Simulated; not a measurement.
A geometry from early in the relaxation of a constructed model of the (111)B surface of zinc-blende ZnS, S-terminated, 2x2 S adatom at H3 (bottom of the slab: 2 H on 4 bottom sites).

Host crystal: zinc-blende ZnS, with a band gap (PBE, scalar-relativistic without spin-orbit coupling).

```yaml
crystal:
  lattice:
    - [7.69839, 0.00000, 0.00000]
    - [-3.84919, 6.66700, 0.00000]
    - [0.00000, 0.00000, 29.00000]
  atoms:
    - { symbol: Zn, position: [0.33333, 0.16667, 0.33588] }
    - { symbol: Zn, position: [0.83333, 0.16667, 0.33588] }
    - { symbol: Zn, position: [0.33333, 0.66667, 0.33588] }
    - { symbol: Zn, position: [0.83333, 0.66667, 0.33588] }
    - { symbol: S, position: [0.16667, 0.33333, 0.36298] }
    - { symbol: S, position: [0.66667, 0.33333, 0.36298] }
    - { symbol: S, position: [0.16667, 0.83333, 0.36298] }
    - { symbol: S, position: [0.66667, 0.83333, 0.36298] }
    - { symbol: Zn, position: [0.16667, 0.33333, 0.44426] }
    - { symbol: Zn, position: [0.66667, 0.33333, 0.44426] }
    - { symbol: Zn, position: [0.16667, 0.83333, 0.44426] }
    - { symbol: Zn, position: [0.66667, 0.83333, 0.44426] }
    - { symbol: S, position: [0.00000, 0.00000, 0.47135] }
    - { symbol: S, position: [0.50000, 0.00000, 0.47135] }
    - { symbol: S, position: [0.00000, 0.50000, 0.47135] }
    - { symbol: S, position: [0.50000, 0.50000, 0.47135] }
    - { symbol: Zn, position: [0.00000, 0.00000, 0.55263] }
    - { symbol: Zn, position: [0.50000, 0.00000, 0.55263] }
    - { symbol: Zn, position: [0.00000, 0.50000, 0.55263] }
    - { symbol: Zn, position: [0.50000, 0.50000, 0.55263] }
    - { symbol: S, position: [0.33333, 0.16667, 0.57973] }
    - { symbol: S, position: [0.83333, 0.16667, 0.57973] }
    - { symbol: S, position: [0.33333, 0.66667, 0.57973] }
    - { symbol: S, position: [0.83333, 0.66667, 0.57973] }
    - { symbol: Zn, position: [0.33333, 0.16667, 0.66101] }
    - { symbol: Zn, position: [0.83333, 0.16667, 0.66101] }
    - { symbol: Zn, position: [0.33333, 0.66667, 0.66101] }
    - { symbol: Zn, position: [0.83333, 0.66667, 0.66101] }
    - { symbol: S, position: [0.16667, 0.33333, 0.68810] }
    - { symbol: S, position: [0.66667, 0.33333, 0.68810] }
    - { symbol: S, position: [0.16667, 0.83333, 0.68810] }
    - { symbol: S, position: [0.66667, 0.83333, 0.68810] }
    - { symbol: H, position: [0.33333, 0.16667, 0.28106] }
    - { symbol: H, position: [0.83333, 0.66667, 0.28106] }
    - { symbol: S, position: [0.00000, 0.50000, 0.71894] }
```

Model: 35-atom slab, 12.7 Å thick at the start with caps and adatoms (thin: gaps and levels are the slab's own), 3x3x1 mesh, Fermi-Dirac 0.025 eV, dipole correction, one frame; held to the start's symmetry, so lower structures may exist; no spin (no spin-polarised run to compare, though such a face may carry moments), no spin-orbit, no U.

### Question
Which of the free atoms feel forces over three tenths of the largest with PBE, and what are they? Held atoms (counted from 1): 9, 10, 11, 12, 13, 14, 15, 16.

### Answer


| atom | Fx (eV/Å) | Fy | Fz |
|---|---|---|---|
| Zn2 | -0.22 | 0.13 | 1.37 |
| Zn3 | -0.23 | 0.12 | 1.37 |
| Zn4 | 0.20 | -0.12 | -1.15 |
| Zn1 | 0.20 | -0.11 | -1.14 |
| Zn26 | 0.00 | -1.10 | -0.37 |
| Zn27 | 0.95 | 0.55 | -0.37 |
| Zn28 | -0.95 | 0.55 | -0.36 |
| S5 | -0.28 | 0.16 | -0.61 |
| S8 | -0.28 | 0.16 | -0.59 |
| S29 | -0.21 | 0.12 | 0.61 |
| S30 | 0.21 | 0.12 | 0.60 |
| S31 | 0.00 | -0.24 | 0.60 |
| S6 | 0.32 | -0.19 | 0.19 |
| S7 | 0.33 | -0.18 | 0.19 |
